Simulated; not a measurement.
**Habitual settings against a tight run: BaTiO3 (P1, 5 atoms in the cell)**

Self-consistent single point.

```
CELL_PARAMETERS angstrom
      2.84825     1.64444     2.33556
     -2.84825     1.64444     2.33556
      0.00000    -3.28888     2.33556
ATOMIC_POSITIONS crystal
  Ba 0.99419 0.99769 0.99847
  Ti 0.51319 0.51419 0.52262
  O  0.49022 0.97941 0.48676
  O  0.49611 0.49059 0.97482
  O  0.97736 0.48921 0.48842
```

Computed with LDA (PW92), harder PAW files (source: dft) made with PBE (plane waves).

Base settings: basis.ecutwfc = 68.4 Ry; kpoints.mp_grid.grid = 4 4 4; hamiltonian.xc = lda; hamiltonian.pseudopotentials = {kind: paw, source: dft}; scf.occupations.method = fixed.

Tight run (finer mesh or higher cutoff; not a proven limit): basis.ecutwfc: 68.4 Ry → 95.5 Ry; kpoints.mp_grid.grid: 4 4 4 → 6 6 6; scf.convergence.dr2_threshold: default (1e-07 eV) → 1e-09 eV. It gave top of the valence band (on the code's own zero) 9.59 eV; gap on the k-point mesh 2.37 eV; pressure -7.81 GPa; largest force (vector length) 0.309 eV/Å.

Quick runs, as changes from the base:
- A: the base itself
- B: basis.ecutwfc: 68.4 Ry → 34.2 Ry; kpoints.mp_grid.grid: 4 4 4 → 2 2 2
- C: basis.ecutwfc: 68.4 Ry → 34.2 Ry; scf.occupations.method: fixed → fermi_dirac; scf.occupations.width: default → 0.01 Ry; scf.convergence.dr2_threshold: default (1e-07 eV) → 0.001 eV
- D: basis.ecutwfc: 68.4 Ry → 41.2 Ry; kpoints.mp_grid.grid: 4 4 4 → 1 1 1; scf.occupations.method: fixed → cold; kpoints.mp_grid.shift: default → 0.5 0.5 0.5; scf.occupations.width: default → 0.0367 Ry
- E: basis.ecutwfc: 68.4 Ry → 41.2 Ry; kpoints.mp_grid.grid: 4 4 4 → 6 6 6; scf.occupations.method: fixed → cold; kpoints.mp_grid.shift: default → 0.5 0.5 0.5; scf.occupations.width: default → 0.02 Ry
- F: kpoints.mp_grid.grid: 4 4 4 → 3 3 3; hamiltonian.xc: lda → b3lyp [B3LYP]

Dashes: time of A, B, C, D, under 30 s; energy of F, another energy zero; count of F, another kind of functional, whose work the count does not hold.

Gaps are read on each run's own mesh, which may miss the band edges.

† marks runs with another functional, U, potentials or spin treatment: their distance from the tight run is not a convergence error alone.

The count of work is k-points × plane waves × bands × iterations; it is no time. Core times come from one kind of shared machine and are given to one figure; runs under 30 s give none.

Pressures in the table are the program's without its Pulay estimate, at a fixed set of plane waves; the tight run's value above holds the estimate.

The starting cell comes from a database of computed structures (which also holds hypothetical and non-ambient phases and stackings), without a prior relaxation at this level. Its atoms were displaced at random from the sites of space group no. 160. In the base run, with a pressure of about -8 GPa the cell is away from its equilibrium volume at this level.

| run | energy less tight (meV/atom) | pressure less tight (GPa) | largest miss in a force vector (eV/Å) | gap on the mesh less tight (eV) | count of work / tight | core time / tight (rough) |
|---|---|---|---|---|---|---|
| A | 0.6 | -0.01 | 0.046 | 0.001 | 0.18 | – |
| B | 783.7 | -36.11 | 1.934 | -0.110 | 0.014 | – |
| C | 702.1 | -37.16 | 0.067 | -0.034 | 0.035 | – |
| D | -204.0 | -13.35 | 6.618 | 2.479 | 0.0021 | – |
| E | 172.7 | -12.02 | 0.060 | 0.221 | 0.22 | 0.3 |
| F† | – | 10.75 | 0.242 | 2.174 | – | 3 |

Among the runs at the tight run's level, the energy misses run from 0.6 to 783.7 meV/atom.

Left out of this page: 1 run of the series outside the window shown, repeating another row's setting, or not comparable.

Keys are those of the program.
